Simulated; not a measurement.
Converging the k-point mesh at a smearing width of 0.05 eV: Nb2PC (P3m1, 8 atoms in the cell)

```
Nb2PC
1.0
    3.33028     0.00000     0.00000
   -1.66514     2.88411     0.00000
    0.00000     0.00000    11.62014
Nb P C
4 2 2
Direct
  0.33333   0.66667   0.40433
  0.66667   0.33333   0.59997
  0.66667   0.33333   0.90003
  0.33333   0.66667   0.09997
  0.66667   0.33333   0.25000
  0.33333   0.66667   0.75000
  0.00000   0.00000   0.50000
  0.00000   0.00000   0.00000
```

Computed with PBEsol, default PAW files made with PBE (plane waves).

Base settings: basis.ecutwfc = 420 eV; kpoints.mp_grid.grid = 11 11 3; hamiltonian.xc = pbesol; hamiltonian.pseudopotentials = {kind: paw} (the program's default PAW files); scf.occupations.method = gaussian; scf.occupations.width = 0.1 eV.

In this ladder: scf.occupations.width = 0.05 eV.

The second cell is the first with its lattice scaled by 0.98.

Only quantities that move along the ladder and can be compared are tabulated.

The count of work is k-points × plane waves × bands × iterations; it is no time. Core times come from one kind of shared machine, to one figure; runs under 30 s give none.

The starting cell comes from a database of computed structures (which also holds hypothetical and non-ambient phases and stackings), without a prior relaxation at this level. Its lattice was rescaled by up to half a per cent. One atom was moved a little off its site on purpose. Spin polarisation is off. In the base run, with a pressure of about -10 GPa the cell is away from its equilibrium volume at this level. The program's pressure includes its estimate of the finite-basis (Pulay) stress.

Steps (kpoints.mp_grid.grid): 4 4 1; 5 5 2; 6 6 2; 7 7 2; 9 9 2; 10 10 3; 12 12 3; 15 15 4; 18 18 5; 22 22 6.

Q: What is the coarsest kpoints.mp_grid.grid that holds the energy of the compressed cell less the first within 0.5 meV/atom of the last step, with all finer ones?

A: 7 7 2, at 0.042 of the last step's count of work; the step before is off by 1.4 meV/atom.

Q: What is the coarsest kpoints.mp_grid.grid that holds the forces within 0.02 eV/Å of the last step, with all finer ones?

A: 18 18 5; the step before is off by 0.031 eV/Å.

Q: What is the coarsest kpoints.mp_grid.grid that holds the pressure within 0.1 GPa of the last step, with all finer ones?

A: 7 7 2, at 0.042 of the last step's count of work; the step before is off by 0.25 GPa.

| kpoints.mp_grid.grid | free energy less the last step's (meV/atom) | energy of the compressed cell less the first (meV/atom) | pressure (GPa) | largest difference of a force vector from the last step's (eV/Å) | count of work / last | core time / last (rough) |
|---|---|---|---|---|---|---|
| 4 4 1 | 23.72 | -13.41 | -9.44 | 0.676 | 0.010 | – |
| 5 5 2 | 4.93 | -14.17 | -9.58 | 0.067 | 0.026 | – |
| 6 6 2 | 11.30 | -14.37 | -9.61 | 0.260 | 0.036 | – |
| 7 7 2 | -0.74 | -15.78 | -9.86 | 0.261 | 0.042 | – |
| 9 9 2 | 1.99 | -15.88 | -9.87 | 0.129 | 0.062 | – |
| 10 10 3 | 0.34 | -15.77 | -9.85 | 0.050 | 0.12 | – |
| 12 12 3 | 0.33 | -15.79 | -9.86 | 0.114 | 0.15 | – |
| 15 15 4 | -0.03 | -15.77 | -9.85 | 0.031 | 0.30 | 0.3 |
| 18 18 5 | -0.30 | -15.80 | -9.86 | 0.008 | 0.50 | 0.5 |
| 22 22 6 | 0.00 | -15.76 | -9.85 | 0.000 | 1.0 | 1 |

The energy difference between the two cells stays within 1 meV/atom of the last step's from 7 7 2 on, the total only from 10 10 3 on: much of the error is common to both cells and cancels.

Two neighbours can agree and both be off: 5 5 2 and 6 6 2 differ by 0.20 meV/atom in the energy of the compressed cell less the first, yet both lie more than 1 meV/atom from the last step.

Keys are those of the program.
